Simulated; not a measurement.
## The (100) surface of tetragonal BaTiO3 in its 1x1 cell (cut with top plane Ba + O, bottom plane Ba + O), relaxed from an ideal cut (the real face may reconstruct), outermost plane spacing 1.99 Å in the ideal cut (one of several cuts of this face), with 1 Ba, 1 O a cell over the bulk's ratio

The numbers are results of PBE (plane waves to 420 eV, PAW), not measurements.

Set-up: 17 atoms, Ba4O10Ti3, 12.0 Å thick at the start; mesh 7x6x1; 0.025 eV smearing; dipole correction on; all atoms relaxed; symmetry of the start imposed; no spin, no spin-orbit, no U.

```yaml
ionisation potential (bulk valence edge below the top vacuum level): 3.00 eV
energy_released_by_relaxation: 0.18 eV
cost: roughly 3 core-minutes
```
